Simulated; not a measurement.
An unnamed-code run: PbTe with a change (tensor shear ε_xy = −1.07 %); Kohn–Sham DFT with the PBE functional, run in the unnamed code with PAW and 420 eV plane waves, spin-orbit coupling left out, earlier PAW set.

Input:

Unnamed-code input:
```yaml
crystal:
  lattice:
    - [-0.0351462852, 3.284699547, 3.284699547]
    - [3.284699547, -0.0351462852, 3.284699547]
    - [3.2495532618, 3.2495532618, 0]
  atoms:
    - { symbol: Te, position: [0, 0, 0] }
    - { symbol: Pb, position: [0.5, 0.5, 0.5] }
basis: { ecutwfc: 420, ecutrho_ratio: 4, xc_grid: 2, fft_grid_basis: typed }
kpoints: { mp_grid: { grid: [9, 9, 9] } }
hamiltonian:
  xc: pbe
  dispersion: none
  pseudopotentials: { paw: { folder: ./paw }, kind: paw }
scf: { occupations: { method: fermi_dirac, width: 0.05 }, convergence: { dr2_threshold: 0.0000000002 } }
relax: { f_tol: 0.005, max_steps: 50 }
output: { forces: true, stress: true }
checkpoint: { write: state.ck, write_every: 1000 }
```

Output:

```
Relaxation: its limit of steps is 50 (relax.max_steps)
WARN dft: RAYON_NUM_THREADS=1 ignored (pool sized by the plan → 1); use --threads N
Pseudopotentials: kind: paw
Pseudopotential: Te, paw, valence charge 16
Pseudopotential: Pb, paw, valence charge 14
Functional definition: PBE
Crystal: 2 atoms, lattice volume = 70.871 Å³
Basis set: ecut = 420 eV, 1395 PW (Γ), exchange–correlation on 64×64×64 points (8 copies of the dense FFT grid, shifted against one another)
Bands: 19, of which v1, the nominal top of the filled ones, is band 15 counted from 1 (14 counted from 0)
Symmetry: 8 space group operations
Space group: Immm (ITA 71), of the structure as read, at distance tolerance 4.1e-5 Å
k-points: 125 of 729
Initial density: superposition of atomic densities (chi_scale 0.1, normalization cell, long waves kept (reshape's long-wave potential 0.00 eV rms))
Initial wavefunctions: pseudopotential atomic-orbital guess
Eigensolver: davidson
Functional: x = pbe(κ = 0.804, μ = 0.2195149727645171), c = pbe(β = 0.06672455060314922)
SCF iter   1: F=—  HF=-18890.143558 eV  |F-HF|=—  |Δ(HF+E_count)|=         —  Δρ=2.59e-2  dr2=1.40e0  ethr=3.10e-3  ⟨swp⟩=7.6  Hψ=13596  notcnv=0
all-band conjugate gradients solve this SCF's bands
preconditioner: auto → none
SCF iter   2: F=—  HF=-18889.740363 eV  |F-HF|=—  |Δ(HF+E_count)|=   4.03e-1  Δρ=9.72e-3  dr2=1.25e-1  ethr=3.10e-3  ⟨swp⟩=4.0  Hψ=5798  notcnv=0
SCF iter   3: F=—  HF=-18889.698452 eV  |F-HF|=—  |Δ(HF+E_count)|=   4.19e-2  Δρ=3.66e-3  dr2=7.81e-3  ethr=4.16e-4  ⟨swp⟩=4.0  Hψ=6164  notcnv=0
SCF iter   4: F=—  HF=-18889.699522 eV  |F-HF|=—  |Δ(HF+E_count)|=   1.07e-3  Δρ=5.96e-4  dr2=2.92e-4  ethr=2.60e-5  ⟨swp⟩=3.0  Hψ=4747  notcnv=0
SCF iter   5: F=—  HF=-18889.699536 eV  |F-HF|=—  |Δ(HF+E_count)|=   1.38e-5  Δρ=7.40e-5  dr2=4.85e-6  ethr=9.75e-7  ⟨swp⟩=2.0  Hψ=2870  notcnv=0
SCF iter   6: F=—  HF=-18889.699540 eV  |F-HF|=—  |Δ(HF+E_count)|=   3.78e-6  Δρ=1.16e-5  dr2=9.15e-8  ethr=1.62e-8  ⟨swp⟩=2.0  Hψ=4251  notcnv=0
SCF iter   7: F=—  HF=-18889.699540 eV  |F-HF|=—  |Δ(HF+E_count)|=   4.89e-7  Δρ=2.55e-6  dr2=3.58e-9  ethr=3.05e-10  ⟨swp⟩=2.0  Hψ=4251  notcnv=0
SCF iter   8: F=—  HF=-18889.699540 eV  |F-HF|=—  |Δ(HF+E_count)|=  5.49e-10  Δρ=6.55e-7  dr2=4.11e-10  ethr=1.00e-12  ⟨swp⟩=5.3  Hψ=9174  notcnv=0
SCF iter   9: F=-18889.699540 eV  HF=-18889.699540 eV  |F-HF|=0.00e0  |Δ(HF+E_count)|=  6.55e-11  Δρ=6.54e-8  dr2=1.99e-12  ethr=1.00e-12  ⟨swp⟩=4.9  Hψ=8301  notcnv=0
SCF 1 converged in 9 iterations: F = -18889.699540 eV  dr2 = 1.99e-12
relax step   1: F+E_penalty+E_count = -18889.69954040 eV  Δ(F+E_penalty+E_count) = +0.000e0 eV  max|allowed force component| = 2.564e-29 eV/Å  Δτ_max = 0.0000 Å  (9 SCF iters, accepted)
the relaxation is at rest under the 8 symmetry operations that the run kept from its start: a minimum is not shown …
SCF converged after 9 iterations
Free energy (F): -18889.699540 eV
Harris-Foulkes:  -18889.699540 eV  (|F-HF|=0.00e0)
Internal energy: -18889.699538 eV  (E = F + TS)
E sigma→0 (E₀):  -18889.699539 eV
Entropy (-TS):   -0.000002 eV (-0.001 meV/atom)
Fermi energy:    8.441600 eV
--- Per-component energies (eV) ---
  E_band       = -332.501593
  E_kinetic    = 463.177098
  E_local      = -2789.069261  (includes V_loc(G=0)·N_el)
  E_nonlocal   = 371.322604
  E_hartree    = 1262.765402
  E_xc         = -328.141166
  E_vxc        = -239.526885  (∫ρ·V_xc dr)
  E_paw        = -15063.295542  (= ΣΔE_a)
  E_vpaw       = -663.936000  (= ΣTr[D̂ρ^β])
  E_aug_tail   = 0.000082  (compensation charges beyond the density's cutoff)
  E_ewald      = -2806.458755
  E_smearing   = -0.000002  (= −TS)
  E_closure    = 0.000000  (closes the sum)
  Σ components = -18889.699540   (vs F -18889.699540, Δ=0.00e0)
  [band-id]    e_kinetic+e_local+e_nonlocal+2·e_hartree+e_vxc+e_vpaw+e_augmentation_tail = -332.501558   (vs E_band -332.501593, Δ=3.49e-5)
--- Forces (eV/Å), atoms counted from 1 ---
  atom   1  Te    -0.00000000    -0.00000000     0.00000000
  atom   2  Pb     0.00000000     0.00000000     0.00000000
  max |Σ_I F_I| component: 4.97e-29 eV/Å
--- Stress (GPa, compression-positive) ---
        0.006396       0.303075      -0.000000
        0.303075       0.006396       0.000000
       -0.000000       0.000000      -0.001700
  P = ⅓ Tr σ = 0.0037 GPa (0.037 kbar)
  The stress holds the Pulay correction. Without it, at fixed plane waves, as pw.x and ABINIT print it: P = -0.0198 GPa
  The stress includes an estimate of the error left by incomplete SCF convergence (largest component -0.0000 GPa).
--- Band table ---
  band table: none
--- Relaxed structure (1 steps of the walk, 1 accepted, 0 SCFs on fresh bases) ---
  F+E_penalty+E_count = -18889.69954040 eV   max|allowed force component| = 2.564e-29 eV/Å
  atoms:
    - { symbol: Te, position: [0.0, 0.0, 0.0] }
    - { symbol: Pb, position: [0.5, 0.5, 0.5] }
```

With Pb and Te present, leaving out spin-orbit coupling can change the band edges. The cells carry an imposed strain or load. No phonon test of stability was made. The cell was made from PbTe in the rock salt structure (space group Fm-3m, No. 225) by this change: tensor shear ε_xy = −1.07 %.
